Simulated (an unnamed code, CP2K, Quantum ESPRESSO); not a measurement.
## One structure in several programs: SrBi3 (Pm-3m, 4 atoms in the cell)

Zone-centre phonon calculation.

```
SrBi3
1.0
    5.04969     0.00000     0.00000
    0.00000     5.04969     0.00000
    0.00000     0.00000     5.04969
Sr Bi
1 3
Direct
  0.00000   0.00000   0.00000
  0.50000   0.50000   0.00000
  0.00000   0.50000   0.50000
  0.50000   0.00000   0.50000
```

Shared settings, as the unnamed code writes them: kpoints.mp_grid.grid = 5 5 5; scf.occupations.method = gaussian; scf.occupations.width = 0.0073 Ry. Potentials and cutoffs stand in the table.

```
code                                                                                             model  highest zone-centre frequency (cm⁻¹)       cutoff
----------------  ------------------------------------------------------------------------------------  ------------------------------------  -----------
CP2K              LDA (Pade form), GPW, DZVP-MOLOPT-SR-GTH basis, GTH-PADE potentials (GTH_POTENTIALS)                                   109  grid 500 Ry
Quantum ESPRESSO                LDA (PW92), PseudoDojo standard norm-conserving (LDA) pseudopotentials                                   106        70 Ry
unnamed                                                            LDA (PW92), PAW files made with PBE                                   106      default
```

On the unnamed code's run: spin-orbit coupling is off.

The spread over the programs that give each value: highest zone-centre frequency within 3.0 cm⁻¹.

CP2K uses small atom-centred bases, whose incompleteness enters pressures, forces and empty levels differently from a plane-wave cutoff.

The starting cell comes from a database of computed structures (which also holds hypothetical and non-ambient phases and stackings), without a prior relaxation at this level. Its lattice was rescaled by a random factor within 2.5 % of one.

Keys are those of the unnamed code.
